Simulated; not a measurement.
The reference is MoN in the rock salt structure (space group Fm-3m, No. 225; a = 4.3370 Å; a model cell, its experimental status unchecked; relaxed with 0.1 eV smearing). Axes: x, y, z lie along the cube axes.

(Cell as relaxed with PBE.)

Levels (PAW): PBE (420 eV, scalar-relativistic without spin-orbit coupling); PBEsol (420 eV, no spin-orbit coupling).

Each level relaxes its own structure.

```json
[
 {"base": "volume per atom", "PBE": "10.20 Å³", "PBEsol": "9.90 Å³"},
 {"base": "lattice parameter a", "PBE": "433.7 pm", "PBEsol": "429.4 pm"},
 {"base": "band gap", "PBE": "zero", "PBEsol": "zero"}
]
```

The change: tensile biaxial strain of 1.88 % in the plane normal to [001], as in epitaxy on a mismatched substrate; the out-of-plane cell vector and the atoms relax.

| quantity | PBE | PBEsol |
|---|---|---|
| shortest interatomic distance | 214.2 pm | (withheld) |
| pressure (mean of the normal stresses, compression positive) | -6.9 GPa | (withheld) |
| out-of-plane strain | -1.24 % | (withheld) |

Q: Predict the PBEsol column.

A: 
- shortest interatomic distance, PBEsol: 212.2 pm
- pressure (mean of the normal stresses, compression positive), PBEsol: -7.9 GPa
- out-of-plane strain, PBEsol: -1.16 %

PBE's shortest interatomic distance lies 1.94 pm above PBEsol's (0.9 %); PBE's pressure lies 1.0 GPa above PBEsol's; PBE's out-of-plane strain lies 0.089 % below PBEsol's. Neither level is exact; PBEsol is the comparison here, not a measurement.

No phonon test of stability was made. All final runs are without spin polarisation. An odd electron count without spin: MoN.
